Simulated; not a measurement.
Pressure series in YCo5

Consider YCo5 (space group P6/mmm, No. 191; ferromagnetic).

```
CELL_PARAMETERS angstrom
      4.83859     0.00000     0.00000
     -2.41930     4.19034     0.00000
      0.00000     0.00000     3.89533
ATOMIC_POSITIONS crystal
  Y  0.00000 0.00000 0.00000
  Co 0.33333 0.66667 0.00000
  Co 0.66667 0.33333 0.00000
  Co 0.50000 0.00000 0.50000
  Co 0.50000 0.50000 0.50000
  Co 0.00000 0.50000 0.50000
```

Cell and atoms are relaxed at each pressure.

The values are results of plane-wave PAW DFT at the PBEsol level (unnamed code 420 eV), no spin-orbit coupling, not measurements.

```csv
pressure (GPa),volume per atom (Å³/atom)
0,13.163
0.3,13.140
0.7,?
1.5,13.049
3,12.939
5,12.800
7.5,12.636
```

Question: Fit the third-order Birch–Murnaghan form P(V) = (3B₀/2)[(V₀/V)^(7/3) − (V₀/V)^(5/3)]·[1 + (3/4)(B₀′ − 4)((V₀/V)^(2/3) − 1)] (squares taken in P) to the rows shown and predict the withheld row.

Answer: Least squares on the printed values gives V₀ = 13.163 Å³/atom, B₀ = 169 GPa, B₀′ = 4.1; this predicts 13.109 Å³/atom, and the run gives 13.109 Å³/atom, in agreement.

The magnetic state is the one reached from the starting moments; the real material's order can differ, and small cells can't hold many antiferromagnetic ones. Load acts through the strain it causes; cell and atoms are relaxed under it. No phonon test of stability was made. Competing high-pressure phases were not computed.
